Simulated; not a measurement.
Start of a relaxation of (BeTe)7/(CdS)7 zinc blende (110) superlattice on BeTe (CdS held in this type, which need not be the stable form):

```
CELL_PARAMETERS angstrom
      4.00514     0.00000     0.00000
      0.00000     5.66318     0.00000
      0.00000     0.00000    29.21489
ATOMIC_POSITIONS crystal
  Be 0.00000 0.00000 0.00000
  Te 0.50000 0.25000 0.00000
  Be 0.50000 0.50000 0.06855
  Te 0.00000 0.75000 0.06855
  Be 0.00000 0.00000 0.13709
  Te 0.50000 0.25000 0.13709
  Be 0.50000 0.50000 0.20564
  Te 0.00000 0.75000 0.20564
  Be 0.00000 0.00000 0.27418
  Te 0.50000 0.25000 0.27418
  Be 0.50000 0.50000 0.34273
  Te 0.00000 0.75000 0.34273
  Be 0.00000 0.00000 0.41128
  Te 0.50000 0.25000 0.41128
  Cd 0.50000 0.50000 0.48271
  S  0.00000 0.75000 0.48271
  Cd 0.00000 0.00000 0.55702
  S  0.50000 0.25000 0.55702
  Cd 0.50000 0.50000 0.63133
  S  0.00000 0.75000 0.63133
  Cd 0.00000 0.00000 0.70564
  S  0.50000 0.25000 0.70564
  Cd 0.50000 0.50000 0.77995
  S  0.00000 0.75000 0.77995
  Cd 0.00000 0.00000 0.85426
  S  0.50000 0.25000 0.85426
  Cd 0.50000 0.50000 0.92857
  S  0.00000 0.75000 0.92857
```

The numbers are results of PBE (plane waves to 420 eV, PAW), not measurements. Spin–orbit coupling is left out. Its k-point mesh 6×4×1, Fermi–Dirac width 0.01 eV.

Held fixed: cell quantities a, b, angles; free forces relaxed under 0.02 eV/Å.

Task: What does it relax into, and how much energy is released?

Result: The energy falls by 1.651 eV, and the end has space group Pmm2, which the start had and the run cannot lower.

```
CELL_PARAMETERS angstrom
      4.00514     0.00000     0.00000
      0.00000     5.66318     0.00000
      0.00000     0.00000    29.20433
ATOMIC_POSITIONS crystal
  Be 0.00000 0.96391 0.99643
  Te 0.50000 0.20809 0.00332
  Be 0.50000 0.46459 0.06991
  Te 0.00000 0.71310 0.06719
  Be 0.00000 0.96298 0.13650
  Te 0.50000 0.21276 0.13759
  Be 0.50000 0.46329 0.20564
  Te 0.00000 0.71321 0.20564
  Be 0.00000 0.96298 0.27478
  Te 0.50000 0.21276 0.27368
  Be 0.50000 0.46459 0.34137
  Te 0.00000 0.71310 0.34409
  Be 0.00000 0.96391 0.41485
  Te 0.50000 0.20809 0.40796
  Cd 0.50000 0.52019 0.48134
  S  0.00000 0.79592 0.47817
  Cd 0.00000 0.02814 0.55401
  S  0.50000 0.29872 0.55696
  Cd 0.50000 0.52963 0.63140
  S  0.00000 0.80140 0.62994
  Cd 0.00000 0.02638 0.70564
  S  0.50000 0.29826 0.70564
  Cd 0.50000 0.52963 0.77988
  S  0.00000 0.80140 0.78133
  Cd 0.00000 0.02814 0.85726
  S  0.50000 0.29872 0.85432
  Cd 0.50000 0.52019 0.92993
  S  0.00000 0.79592 0.93311
```
